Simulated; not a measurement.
**S on the 1x1 (0001) surface of hexagonal WC (cut with top plane W), one in a 2x2 cell, started at the site 'over C at depth 1.4 Å'**

Method: PBE (plane waves to 420 eV, PAW).

Model: 29-atom slab, 8.4 Å thick at the start under the adsorbate (thin: gaps and levels are the slab's own), 6x6x1 mesh, Fermi-Dirac 0.1 eV, dipole correction, 12 atoms held, the rest relaxed; start symmetry kept, larger cells not searched; no spin, no spin-orbit, no U, no dispersion correction. At the end it is bonded to 3 W. In PBE it is, or lies within 0.03 eV of, the lowest of the starts that converged.

```yaml
adsorption energy against ⅛ S8(g): -338 kJ/mol
work_function_of_the_top_face: 5.03 eV
change_of_the_work_function: 0.13 eV
change_of_the_step_from_the_bottom_to_the_top_vacuum_level_against_the_clean_slab: 0.13 eV
energy_released_by_relaxation: 1.15 eV
height of the binding atom over the mean of the host atoms within 0.3 Å of the top one: 171.5 pm
nearest_host_atoms_of_the_binding_atom: W at 2.43 Å, W at 2.43 Å, W at 2.43 Å
largest_move_of_a_host_atom: 0.04 Å
cost: very roughly 9 core-minutes
```

A negative adsorption energy means that the adsorbate is more stable on the surface than in its reference.
